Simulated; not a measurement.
Consider FeSi (space group P2_13, No. 198; a = 4.448 Å; non-magnetic in PBE, ferromagnetic in r2SCAN). Axes: x, y, z lie along the cube axes.

(Cell as relaxed with PBE.)

Levels (PAW): PBE (420 eV, no spin-orbit coupling); r2SCAN (500 eV, scalar-relativistic without spin-orbit coupling).

Each level relaxes its own structure.

```
base                      PBE    r2SCAN
-------------------  --------  --------
volume per atom      11.00 Å³  10.88 Å³
lattice parameter a   4.448 Å   4.431 Å
largest site moment   0.00 μB   1.20 μB
```

It is then changed as follows: a pure shear with ε_xz = ε_zx = -0.0070, atoms relaxed at fixed cell.

| quantity | PBE | r2SCAN |
|---|---|---|
| pressure (mean of the normal stresses, compression positive) | 0.0 GPa | 0.0 GPa |
| shortest interatomic distance | 2.268 Å | 2.249 Å |

PBE's shortest interatomic distance lies 0.019 Å above r2SCAN's (0.8 %); the two agree on the pressure. Neither level is exact; r2SCAN is the comparison here, not a measurement.

The two levels are compared in different magnetic states, so the difference in distance is not that of the functionals at equal magnetism. Real FeSi has no magnetic order at low temperature; r2SCAN's ferromagnetic state is the one reached from the starting moments. The cells carry an imposed strain or load. No phonon test of stability was made. Starting moments died away, wholly or in part, for the base; another magnetic solution may exist. Spin-polarised in the final run: r2SCAN tensor shear ε_xz = −0.70 % and r2SCAN base; the other runs are not.
